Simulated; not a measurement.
We look at the energy of the reaction as written. Reaction: 1/2 cell B + C (graphite) → cell A. A negative value means that the right-hand side lies lower.

Cell A: a slab of Al (fcc, Fm-3m) cut along (111), 9 atoms, hexagonal cell of 2.82 Å (6.9 Å²), symmetry P-3m1 within 0.02 Å, 16.2 Å thick under 15 Å of vacuum, in-plane vectors held at the crystal's; planes from bottom to top: C | Al × 7 | C; added, foreign or displaced atoms, above the top plane and below the bottom plane: two times C bound to 3 Al at 1.97 Å; spin state with PBE: run without spin, k-point mesh 18×18×1.
```
CELL_PARAMETERS angstrom
      2.81646     0.00000     0.00000
      1.40823     2.43913     0.00000
      0.00000     0.00000    31.68254
ATOMIC_POSITIONS crystal
  Al 0.00000 0.00000 0.27945
  Al 0.33333 0.33333 0.35421
  Al 0.66667 0.66667 0.42726
  Al 0.00000 0.00000 0.50000
  Al 0.33333 0.33333 0.57274
  Al 0.66667 0.66667 0.64579
  Al 0.00000 0.00000 0.72055
  C  0.66667 0.66667 0.75550
  C  0.33333 0.33333 0.24450
```

Cell B: a slab of Al (fcc, Fm-3m) cut along (111), 16 atoms, oblique cell of 5.63 × 2.82 Å (13.7 Å²), symmetry P2/m within 0.02 Å, 15.8 Å thick under 16 Å of vacuum, in-plane vectors held at the crystal's; planes from bottom to top: C | Al2 × 7 | C; added, foreign or displaced atoms, above the top plane and below the bottom plane: two times C bound to 3 Al at 1.89–1.92 Å; spin state with PBE: run without spin, k-point mesh 9×18×1.
```yaml
crystal:
  lattice:
    - [5.63292, 0.00000, 0.00000]
    - [1.40823, 2.43913, 0.00000]
    - [0.00000, 0.00000, 31.68254]
  atoms:
    - { symbol: Al, position: [0.01288, 0.98712, 0.28357] }
    - { symbol: Al, position: [0.16555, 0.33445, 0.35522] }
    - { symbol: Al, position: [0.83115, 0.66885, 0.42720] }
    - { symbol: Al, position: [0.00000, 0.00000, 0.50000] }
    - { symbol: Al, position: [0.16885, 0.33115, 0.57280] }
    - { symbol: Al, position: [0.83445, 0.66555, 0.64478] }
    - { symbol: Al, position: [0.98712, 0.01288, 0.71643] }
    - { symbol: Al, position: [0.46796, 0.03204, 0.27324] }
    - { symbol: Al, position: [0.65795, 0.34205, 0.35306] }
    - { symbol: Al, position: [0.33201, 0.66799, 0.42777] }
    - { symbol: Al, position: [0.50000, 0.00000, 0.50000] }
    - { symbol: Al, position: [0.66799, 0.33201, 0.57223] }
    - { symbol: Al, position: [0.34205, 0.65795, 0.64694] }
    - { symbol: Al, position: [0.53204, 0.96796, 0.72676] }
    - { symbol: C, position: [0.30944, 0.69056, 0.74942] }
    - { symbol: C, position: [0.69056, 0.30944, 0.25058] }
```

Reference: C (graphite, P6₃/mmc), 4 atoms in the cell, k-point mesh 18×18×6 on the run's own vectors. Conventional cell: a = b = 2.465 Å, c = 6.742 Å, α = β = 90.00°, γ = 120.00°.

All numbers come from an electronic-structure code, plane waves with PAW, the program's default PAW set, cutoff 420 eV, 500 eV for r2SCAN. The structures are at rest with PBE+D3(BJ), within the held lattices; other levels are single points on them. Neutral cells; Fermi-Dirac smearing of at most 0.10 eV in the solids, energies taken to zero width. The lattices are those relaxed with PBE+D3(BJ), so at other levels the solids can be strained, which adds to the spread. A dispersion term (D3(BJ), or D4 for r2SCAN) was computed beside these levels and is taken off wherever the name lacks it. No zero-point or thermal terms. Cells are local rest points, mostly with their start's symmetry. No correction for cell size. Cell A has symmetry P-3m1 within 0.02 Å and got no random move, so less symmetric positions, which may lie lower, weren't tried. Cell B has symmetry P2/m within 0.02 Å and got no random move, so less symmetric positions, which may lie lower, weren't tried.

### Question
Estimate the value that PBE returns for this input.

### Answer
4.54 eV, for 1/2 cell B + C (graphite) → cell A.

### Question
List the value at the remaining levels and say how far they part.

### Answer
```
Functional  value (eV)  less PBE
----------  ----------  --------
PBE+D3(BJ)        4.46     -0.08
r2SCAN            4.73      0.19
r2SCAN+D4         4.71      0.17
```

The levels shown span 0.27 eV, from PBE+D3(BJ) (4.46) to r2SCAN (4.73).
